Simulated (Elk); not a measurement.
## Short convergence ladders for Tc (P-3m1, 2 atoms in the cell)

```
CELL_PARAMETERS angstrom
      1.36315    -2.36104     0.00000
      1.36315     2.36104     0.00000
      0.00000     0.00000     4.36805
ATOMIC_POSITIONS crystal
  Tc 0.33333 0.66667 0.26145
  Tc 0.66667 0.33333 0.75000
```

Base method: PBEsol, all-electron FP-LAPW, Elk's shipped species files, APW+lo basis with extra local orbitals run with Elk 10.2.4.

Base settings: xctype = 22; rgkmax = 8; stype = 3; swidth = 0.00367493 Ha; ngridk = 7 7 4; gmaxvr = 14 1/bohr; nxlo = 2; lorbcnd = true; lmaxi = 3.

Core times come from one kind of shared machine, to one figure; runs under 30 s give none.

**The k-point mesh**

Only quantities that move along the ladder and can be compared are tabulated.

```csv
ngridk,free energy less the last step's (meV/atom),core time / last (rough)
2 2 2,40.18,–
4 4 2,25.75,–
5 5 3,-58.95,–
7 7 4,-7.31,–
8 8 5,-0.04,–
10 10 5,-0.77,–
15 15 8,1.64,0.6
16 16 9,1.27,0.7
20 20 11,0.00,1
```

Coarsest ngridk that holds the free energy within 5 meV/atom of the last step, with all finer ones: 8 8 5; the step before is off by 7.3 meV/atom.

**The k-point mesh at a smearing width of 0.3 eV**

In this ladder: swidth = 0.0110248 Ha.

Only quantities that move along the ladder and can be compared are tabulated.

```tsv
ngridk	free energy less the last step's (meV/atom)	core time / last (rough)
5 5 3	-43.99	–
6 6 3	-2.95	–
7 7 4	-8.83	–
9 9 5	3.19	–
10 10 6	-1.01	0.09
15 15 8	0.29	0.2
22 22 12	0.12	0.5
27 27 15	0.00	1
```

Coarsest ngridk that holds the free energy within 2 meV/atom of the last step, with all finer ones: 10 10 6, at about 0.09 of the last step's time; the step before is off by 3.2 meV/atom.

**The number of bands**

The mesh stays at the base's, so the ladder's end is converged at best in this setting alone.

Only quantities that move along the ladder and can be compared are tabulated.

```csv
nempty,free energy less the last step's (meV/atom)
0.5 per atom,7.26
1.5 per atom,0.00
2.5 per atom,0.00
4.5 per atom,0.00
7.5 per atom,0.00
15.5 per atom,0.00
```

Coarsest nempty that holds the free energy within 5 meV/atom of the last step, with all finer ones: 1.5 per atom; the step before is off by 7.3 meV/atom.

On the base run: the starting cell has typed, rounded lattice constants, without a prior relaxation at this level. Its lattice was rescaled by up to half a per cent. One atom was moved a little off its site on purpose. Spin polarisation is off. Values depend on the basis (sphere radii, cutoffs, local orbitals), which need not be converged. Without a gap this mesh is coarse (it stands for a supercell whose shortest vector is 17 Å).
